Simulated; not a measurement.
**BN, response to strain**

Consider BN (space group P6_3/mmc, No. 194; layered, stacked along the Cartesian z axis).

```yaml
crystal:
  lattice:
    - [2.50046, 0.00000, 0.00000]
    - [-1.25023, 2.16546, 0.00000]
    - [0.00000, 0.00000, 6.41169]
  atoms:
    - { symbol: B, position: [0.66667, 0.33333, 0.25000] }
    - { symbol: B, position: [0.33333, 0.66667, 0.75000] }
    - { symbol: N, position: [0.33333, 0.66667, 0.25000] }
    - { symbol: N, position: [0.66667, 0.33333, 0.75000] }
```

Strains are applied to the cell and any free atomic positions relax.

Level of theory: PBEsol-D3(BJ)/PAW, no SOC.

| case | band gap | volume per atom | smallest direct gap |
|---|---|---|---|
| base | 4.08 eV | 8.68 Å³ | 4.49 eV |
| isotropic strain −3.00 % | 4.16 eV | 7.92 Å³ | [?] |
| isotropic strain −2.40 % | 4.14 eV | 8.07 Å³ | 4.58 eV |
| isotropic strain −1.80 % | 4.13 eV | 8.22 Å³ | [?] |
| isotropic strain −1.20 % | [?] | 8.37 Å³ | 4.53 eV |
| isotropic strain −0.60 % | 4.09 eV | 8.52 Å³ | [?] |

**Question.** Complete the table.

**Answer.** 
- isotropic strain −3.00 %, smallest direct gap: 4.60 eV
- isotropic strain −1.80 %, smallest direct gap: 4.56 eV
- isotropic strain −1.20 %, band gap: 4.11 eV
- isotropic strain −0.60 %, smallest direct gap: 4.51 eV

Stability against distortions was not tested.
